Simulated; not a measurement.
A periodic model of amorphous In9Ga9Zn9O35F: The frame is taken from the quench, at a set temperature of 300 K (mean kinetic temperature of the stretch 316 K), run with the CHGNet potential and a short-range wall. O and F atoms were pushed apart under 1.9 Å during the dynamics, to hinder bonds among them. The volume is set by the preparation, not predicted. It is a model cell: composition and starting density were chosen by hand, and all elements were melted together. Formal charges leave 1 electron over. The stretch lasted under a few ps.

```xyz
63
Lattice="9.2656 0.0000 0.0000 0.0000 9.2656 0.0000 0.0000 0.0000 9.2656" Properties=species:S:1:pos:R:3 pbc="T T T"
In     0.9655     7.7006     7.2555
In     6.5613     7.9184     1.2965
In     1.3719     2.1461     0.3741
In     8.7981     1.6106     6.3842
In     7.5894     2.4405     1.3139
In     9.2385     4.7035     7.2461
In     6.1331     0.3470     7.8448
In     2.9766     0.9127     6.4093
In     6.1618     0.4351     4.4211
Ga     0.6794     0.7846     3.8149
Ga     3.5066     8.5706     9.0757
Ga     4.3811     2.5316     0.5632
Ga     3.7231     2.3073     3.4289
Ga     3.4080     8.2186     3.1695
Ga     2.9873     3.8853     7.3582
Ga     2.7299     5.1578     4.5785
Ga     5.8392     5.2184     9.0765
Ga     0.3633     3.7368     3.8536
Zn     5.2815     6.1260     3.4738
Zn     2.6306     5.7027     0.8458
Zn     7.1780     6.6968     6.2367
Zn     0.2124     6.9918     3.7909
Zn     8.9290     5.4191     1.0511
Zn     6.5546     3.7688     3.6398
Zn     0.5027     8.5844     1.2211
Zn     5.5612     3.5478     6.2145
Zn     4.5690     6.9711     6.6528
O      3.5541     6.8420     4.4445
O      4.6216     5.1439     7.5730
O      8.2189     0.7855     4.3954
O      0.1077     1.3211     1.8511
O      2.0144     5.0194     6.3246
O      5.8608     2.0766     2.9844
O      6.3176     5.0428     4.9728
O      1.4890     8.4319     3.0981
O      6.5332     1.8031     6.4051
O      0.9965     6.1615     8.7599
O      5.9237     5.8543     1.5407
O      4.1330     1.0530     8.4060
O      8.5873     7.1780     1.8387
O      5.1742     7.7375     8.6471
O      6.8370     0.5971     0.6230
O      3.7987     0.6281     4.3001
O      3.0413     8.0824     7.0544
O      1.6114     2.4225     7.5395
O      1.6812     2.4582     3.9098
O      7.4417     5.6894     7.9977
O      3.8296     2.8025     6.0592
O      8.7843     3.5908     5.5652
O      8.1744     4.1177     2.6113
O      5.9882     8.1908     6.0094
O      1.2763     5.3483     3.3620
O      2.8487     3.8744     0.0860
O      4.0624     4.2075     3.5475
O      5.9526     3.3247     0.2178
O      1.1375     0.2515     5.7508
O      9.0080     6.8523     5.7305
O      1.6924     9.1349     9.0748
O      5.4765     8.2221     3.0515
O      3.2936     1.6718     1.7060
O      3.3378     7.3595     1.3584
O      9.0522     3.6778     0.2148
F      8.4883     9.0630     7.7342
```

Calculation: PBE, scalar-relativistic without spin-orbit coupling (plane waves to 420 eV, PAW). Sampling: the zone centre alone; Fermi-Dirac width 0.02 eV; collinear spin, started from a total moment of 1 μB (the moments died out). One k-point is coarse where levels lie close to the Fermi energy, as here: forces can move by some tenths of an eV/Å on a denser mesh.

Q: What static pressure (without the ions' kinetic part) does the frame have on this sampling and cutoff?

A: -0.01 GPa

Q: What forces act on the atoms?

A: 
```tsv
atom	Fx	Fy	Fz
In1	0.40	0.63	-0.13
In2	-0.20	-0.74	-0.31
In3	0.54	-0.06	-0.07
In4	0.29	-0.42	-0.59
In5	0.15	-0.37	0.29
In6	0.26	0.81	1.39
In7	-0.06	-0.88	0.51
In8	0.05	0.09	-0.04
In9	-0.44	0.11	-0.03
Ga10	1.20	-0.51	-0.78
Ga11	-0.56	-0.55	-0.30
Ga12	-0.56	-0.44	-0.99
Ga13	-0.13	0.77	0.23
Ga14	0.07	0.32	0.01
Ga15	0.18	-0.05	0.91
Ga16	0.47	0.25	-0.65
Ga17	0.65	0.16	-1.19
Ga18	-0.89	1.00	-0.46
Zn19	-0.03	-0.38	0.24
Zn20	-0.39	-0.25	-0.70
Zn21	-0.09	-0.75	-0.01
Zn22	0.05	0.03	0.18
Zn23	-0.20	0.24	-0.20
Zn24	-0.28	-0.20	0.04
Zn25	0.41	0.05	0.13
Zn26	0.91	1.05	-0.17
Zn27	-0.53	-0.36	0.00
O28	0.73	-0.66	0.32
O29	0.03	-0.51	-0.17
O30	-0.28	0.19	0.25
O31	0.18	-0.58	0.18
O32	-0.26	0.67	-0.90
O33	-0.09	0.52	0.46
O34	-0.41	1.00	0.79
O35	-0.53	0.78	0.27
O36	0.79	-0.01	0.07
O37	-0.05	-0.41	-0.01
O38	0.23	0.26	-0.12
O39	0.46	0.57	0.47
O40	-0.40	0.29	0.30
O41	1.26	0.50	0.66
O42	-0.23	-0.23	-1.00
O43	0.26	-0.41	0.36
O44	0.08	0.29	0.74
O45	-0.95	-0.17	-0.19
O46	-0.18	-0.61	0.00
O47	-0.55	-0.13	0.14
O48	0.01	0.16	0.00
O49	-0.06	-0.49	-0.29
O50	0.52	-0.67	0.93
O51	0.20	0.72	0.21
O52	-0.09	-0.58	0.25
O53	1.11	-0.02	0.26
O54	-0.98	-0.38	0.18
O55	-0.07	0.36	-0.35
O56	-0.84	0.38	-0.10
O57	0.52	-0.44	-0.29
O58	-0.75	0.31	0.22
O59	-0.17	-0.56	0.06
O60	-0.39	-0.09	-0.07
O61	-0.01	0.67	0.46
O62	0.07	-0.63	-1.35
F63	-0.45	0.36	-0.07
```
(forces in eV/Å)
